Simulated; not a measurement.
# A computed series for MoSe2: element substitutions

The parent structure is MoSe$_{2}$ in the 2H-MoS2 type structure (space group P6_3/mmc, No. 194; a = 3.228 Å, c = 12.346 Å; layered, stacked along the Cartesian z axis).

Each row replaces one element on all its sites; cell and atoms are relaxed.

Level of theory: plane-wave PAW DFT at the PBEsol-D3(BJ) level (unnamed code 420 eV), no spin-orbit coupling, earlier PAW set.

Task: Only one of these keeps a band gap. Which?
A) Se → Pt
B) Mo → Ru
C) Se → Te

Result: C, Se → Te. Computed: Se → Te: 0.33 eV; Mo → Ru: zero; Se → Pt: zero

Spin-orbit coupling, missing from the scalar runs, can matter with Te. Whether these cells are dynamically stable was not tested. As relaxed here, RuSe2 and MoPt2 are hypothetical phases, not in the database extracts checked. The final runs are not spin-polarised. MoPt2 changed shape or symmetry markedly on relaxing and may have left the parent's structure type. RuSe2 has a high density of states at the Fermi level and may be magnetic at this level.
